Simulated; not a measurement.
**Worked example: self-consistent single point of Cs2CrAuBr6 (Fm-3m, 10 atoms in the cell) in the unnamed code**

Method: PBE (plane waves, PAW; the unnamed code).

The input file:

Unnamed-code input:
```yaml
crystal:
  lattice:
    - [0.000000, 5.114494, 5.114494]
    - [5.114494, 0.000000, 5.114494]
    - [5.114494, 5.114494, 0.000000]
  atoms:
    - { symbol: Cs, position: [0.250000, 0.250000, 0.250000] }
    - { symbol: Cs, position: [0.750000, 0.750000, 0.750000] }
    - { symbol: Au, position: [0.500000, 0.500000, 0.500000] }
    - { symbol: Cr, position: [0.000000, 0.000000, 0.000000], spin: 3.0 }
    - { symbol: Br, position: [0.749100, 0.250900, 0.250900] }
    - { symbol: Br, position: [0.250900, 0.749100, 0.749100] }
    - { symbol: Br, position: [0.250900, 0.749100, 0.250900] }
    - { symbol: Br, position: [0.749100, 0.250900, 0.749100] }
    - { symbol: Br, position: [0.250900, 0.250900, 0.749100] }
    - { symbol: Br, position: [0.749100, 0.749100, 0.250900] }
basis:
  ecutwfc: 420.0
kpoints:
  mp_grid: { grid: [3, 3, 3] }
hamiltonian:
  xc: pbe
  pseudopotentials: { kind: paw }
magnetization:
  spin_polarized: true
scf:
  occupations: { method: methfessel_paxton, width: 0.2 }
output:
  forces: true
  eigenvalues: true
  stress: true
```

Log, with long lists cut:

```
WARN dft: RAYON_NUM_THREADS=1 ignored (pool sized by the plan → 1); use --threads N
Pseudopotentials: kind: paw
Pseudopotential: Cs, paw, valence charge 9
Pseudopotential: Au, paw, valence charge 19
Pseudopotential: Cr, paw, valence charge 14
Pseudopotential: Br, paw, valence charge 7
Crystal: 10 atoms, lattice volume = 267.570 Å³
Basis set: ecut = 420 eV, 5209 PW (Γ), exchange–correlation on 100×100×100 points (8 copies of the dense FFT grid, shifted against one another)
Bands: 58, of which v1, the nominal top of the filled ones, is band 47 counted from 1 (46 counted from 0)
Symmetry: 48 space group operations
Space group: Fm-3m (ITA 225), of the structure as read, at distance tolerance 6.4e-5 Å
Magnetic group: BNS 225.116 (UNI 1618), of the structure as read, at distance tolerance 6.4e-5 Å
k-points: 4 of 27
Initial density: superposition of atomic densities (chi_scale 0.1, normalization cell, long waves kept (reshape's long-wave potential 0.00 eV rms))
Starting moments: Σ|m| = 3 μB on 1 of 10 sites
Initial wavefunctions: pseudopotential atomic-orbital guess
Eigensolver: davidson
Functional: x = pbe(κ = 0.804, μ = 0.2195149727645171), c = pbe(β = 0.06672455060314922)
SCF iter   1: F=—  HF=-44582.044937 eV  |F-HF|=—  |Δ(HF+E_count)|=         —  Δρ=6.08e-2 (↑6.08e-2 ↓2.79e-2)  dr2=3.50e1  dr2_m=2.45e0  M=4.159 μB ∫|m|=4.492 μB  β_m=0.30  ethr=3.10e-3  ⟨swp⟩=10.2  Hψ=2213  notcnv=0
Mixer restart at iter 1: flushing history
all-band conjugate gradients solve this SCF's bands
preconditioner: auto → Kerker (q_TF=auto, 2.288 Å⁻¹)
spin=Collinear: Kerker preconditioning applied to the charge; magnetization (m = ρ↑ − ρ↓) channel mixes plain (no charge-response kernel on spin).
SCF iter   2: F=—  HF=-44578.616916 eV  |F-HF|=—  |Δ(HF+E_count)|=    3.43e0  Δρ=1.78e-2 (↑1.78e-2 ↓1.47e-2)  dr2=7.88e0  dr2_m=2.37e-1  M=3.462 μB ∫|m|=4.091 μB  β_m=0.36  ethr=3.10e-3  ⟨swp⟩=3.0  Hψ=1131  notcnv=0  defer=22
   [... lines left out ...]
SCF iter  13: F=—  HF=-44576.222903 eV  |F-HF|=—  |Δ(HF+E_count)|=   2.68e-4  S|Δr|=    0.00e0  Δρ=2.74e-4 (↑2.74e-4 ↓2.48e-4)  dr2=4.61e-5  dr2_m=1.57e-4  M=3.044 μB ∫|m|=3.844 μB  β_m=0.57  ethr=7.85e-9  ⟨swp⟩=3.1  Hψ=1098  notcnv=0  defer=46
SCF iter  14: F=—  HF=-44576.223006 eV  |F-HF|=—  |Δ(HF+E_count)|=   1.03e-4  S|Δr|=    0.00e0  Δρ=1.40e-4 (↑1.40e-4 ↓8.30e-5)  dr2=1.24e-4  dr2_m=1.44e-5  M=3.042 μB ∫|m|=3.837 μB  β_m=0.64  ethr=7.85e-9  ⟨swp⟩=3.1  Hψ=961  notcnv=0  defer=46
SCF iter  15: F=—  HF=-44576.223000 eV  |F-HF|=—  |Δ(HF+E_count)|=   5.82e-6  S|Δr|=    0.00e0  Δρ=4.68e-5 (↑4.68e-5 ↓3.42e-5)  dr2=1.43e-5  dr2_m=2.07e-6  M=3.041 μB ∫|m|=3.836 μB  β_m=0.82  ethr=7.85e-9  ⟨swp⟩=2.0  Hψ=713  notcnv=0  defer=46
SCF iter  16: F=-44576.222999 eV  HF=-44576.222999 eV  |F-HF|=5.82e-9  |Δ(HF+E_count)|=   4.59e-7  S|Δr|=    0.00e0  Δρ=2.86e-6 (↑2.86e-6 ↓2.59e-6)  dr2=1.29e-8  dr2_m=1.48e-8  M=3.041 μB ∫|m|=3.835 μB  ethr=1.08e-10  ⟨swp⟩=13.1  Hψ=2699  notcnv=0
SCF 1 converged in 16 iterations: F = -44576.222999 eV  dr2 = 1.29e-8
Stability not checked (fill_not_monotonic)
SCF converged after 16 iterations
Magnetization: 3.0409 μB (48.0205 up, 44.9795 down)
Absolute magnetization: 3.8253 μB (∫|ρ↑−ρ↓|, with the PAW one-centre terms)
Spin contamination: 0.1706 ħ² per cell (⟨S²⟩ above its minimum at these occupations)
Per-site moments (μB) at R_I (Å): [(0.0029525219014917923, 1.4918083567024731), (0.0029525219014916717, 1.491808356702473), (-0.12704053371547291, 1.051066875705), (2.9821059874702693, 1.058661899295), (-0.02373129788296336, 1.051066875705), [...]
Free energy (F): -44576.222999 eV
Harris-Foulkes:  -44576.222999 eV  (|F-HF|=5.82e-9)
Internal energy: -44576.232603 eV  (E = F + TS)
E sigma→0 (E₀):  -44576.225400 eV
Entropy (-TS):   0.009604 eV (0.960 meV/atom)
Fermi energy:    7.009439 eV
Step filling:    the computed levels leave a gap of 0.2817 eV = 1.4 smearing widths
--- Per-component energies (eV) ---
  E_band       = -781.526391
  E_kinetic    = 2048.574014
  E_local      = -7493.233262  (includes V_loc(G=0)·N_el)
  E_nonlocal   = 644.801873
  E_hartree    = 3035.956595
  E_xc         = -2308.358486
  E_vxc        = -1334.627472  (∫ρ·V_xc dr)
  E_paw        = -34520.676605  (= ΣΔE_a)
  E_vpaw       = -718.965635  (= ΣTr[D̂ρ^β])
  E_aug_tail   = 0.001863  (compensation charges beyond the density's cutoff)
  E_ewald      = -5983.298596
  E_smearing   = 0.009604  (= −TS)
  E_closure    = 0.000000  (closes the sum)
  Σ components = -44576.222999   (vs F -44576.222999, Δ=0.00e0)
--- Forces (eV/Å), atoms counted from 1 ---
  atom   1  Cs     0.00000000     0.00000000    -0.00000000
  atom   2  Cs     0.00000000     0.00000000     0.00000000
  atom   3  Au     0.00000000    -0.00000000    -0.00000000
   [... lines left out ...]
--- Stress (GPa, compression-positive) ---
        8.241955       0.000000       0.000000
       -0.000000       8.241955       0.000000
       -0.000000       0.000000       8.241955
  P = ⅓ Tr σ = 8.2420 GPa (82.420 kbar)
  The stress holds the Pulay correction. Without it, at fixed plane waves, as pw.x and ABINIT print it: P = 8.2248 GPa
--- Band table (eV; the first three rows and the last of 8) ---
  k-point 0 ↑: bands = ["-97.7780", "-65.5575", "-49.2967", "-49.2967", "-49.2967", "-36.9243", "-36.9243", "-36.9243", "-13.3799", "-13.3427", "-8.3595", "-7.6311", "-7.6311", "-7.6311", "-7.4899", "-7.4899", "-0.6755", "-0.6755", "-0.6755", [...]
  k-point 1 ↑: bands = ["-97.7780", "-65.5575", "-49.2967", "-49.2967", "-49.2967", "-36.9243", "-36.9243", "-36.9243", "-13.3681", "-13.3496", "-8.2259", "-7.8548", "-7.6071", "-7.6071", "-7.5237", "-7.5237", "-0.5403", "-0.5403", "-0.4071", [...]
  k-point 2 ↑: bands = ["-97.7780", "-65.5575", "-49.2967", "-49.2967", "-49.2967", "-36.9243", "-36.9243", "-36.9243", "-13.3671", "-13.3488", "-8.2198", "-7.7728", "-7.6535", "-7.6535", "-7.5919", "-7.4821", "-0.4618", "-0.4618", "-0.3500", [...]
  k-point 3 ↓: bands = ["-97.8579", "-62.3609", "-49.3914", "-49.3914", "-49.3914", "-33.7787", "-33.7787", "-33.7787", "-13.3556", "-13.3555", "-8.1065", "-7.9989", "-7.6698", "-7.6493", "-7.5795", "-7.5396", "-0.4025", "-0.3876", "-0.3171", [...]
```

The run converged in 16 iterations.

The starting cell was generated: these elements placed on a structure prototype, without a prior relaxation; it need not be a known phase or ordering of this composition. Its lattice was rescaled by a random factor within 2.5 % of one. Spin-orbit coupling is off. With one magnetic atom in the cell only a parallel order is possible. With a pressure of about 8 GPa the cell is away from its equilibrium volume at this level. Forces in this geometry exceed 1 eV/Å. The unnamed code's pressure includes its estimate of the finite-basis (Pulay) stress.
